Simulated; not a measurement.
# Pulling apart zinc-blende BN on a (110) plane

A periodic column of 20 atoms of zinc-blende BN on a (110) plane, 12.8 Å high with a cross-section of 9.29 Å², is opened rigidly by δ between two planes (BN and BN) that lie 1.28 Å apart in the crystal; no atom relaxes. E is the energy per area over the closed crystal. It reaches 9.24 J/m² at δ = 3.5 Å and 9.261 J/m² at 7 Å, which is taken as W, the work of separation into unrelaxed faces. Rose's binding relation, made for metals, has E = W·[1 - (1 + t)·exp(-t)] with t = δ/λ, so each row gives a t, and t should be a line through zero in δ. At large t a small error in W moves t much: 1 % in W is about 0.05 at t = 3. The numbers are results of PBE (plane waves to 420 eV, PAW), not measurements. All rows share a 11×8×3 k mesh and Fermi-Dirac smearing of 0.05 eV (energies taken to zero smearing), without spin polarisation or spin-orbit coupling.

```csv
δ (Å),t,E (J/m²)
0.30,0.72,1.506
0.45,1.10,2.777
0.60,1.49,4.058
0.80,2.03,5.572
1.00,2.59,6.760
1.70,?,?
```

Fit t of the 5 rows that show it with a straight line. With u = δ - 0.63, the rows have u = -0.33000, -0.18000, -0.03000, 0.17000, 0.37000. Means: u 0, t 1.586. About the means, the sum of products is 0.82310 and the sum of squares of u is 0.30800; the slope is their ratio. Least squares gives t = 1.586 + 2.672·u. Residuals (row less fit): 0.016, -0.005, -0.016, -0.010, 0.015; standard error 0.017 (degrees of freedom: 3). The slope gives λ = 0.37 Å, and the line's value at δ = 0 is -0.10, where the relation has zero. The relation's largest opening stress is W/(e·λ) = 9.261/(2.718 × 0.37) × 10 = 92 GPa; the steepest step between computed openings has 85 GPa.

Estimate the missing t (δ = 1.70); what did the run itself give?

u = 1.07000, so t = 1.586 + 2.672 × 1.07000 = 4.445. The calculation gives 4.54, 0.095 above the prediction (2.5 % of the range of t in the table once this row is filled in). The row lies outside the fitted rows, so this is an extrapolation.

 Openings of 0.15, 1.3, 2.2 and 2.8 Å were run too and aren't shown. Only series are tabulated where E rises all the way to W of 0.6 J/m² or more and the shown t lie near a line through zero, so the table doesn't show how often the relation holds.

In energy, the predicted t means E = 9.261 × [1 - (1 + 4.45)·exp(-4.45)] = 8.67 J/m², against 8.71 J/m² from the run.

Each row is one calculation, so residuals can be the form's limits or numerical noise.
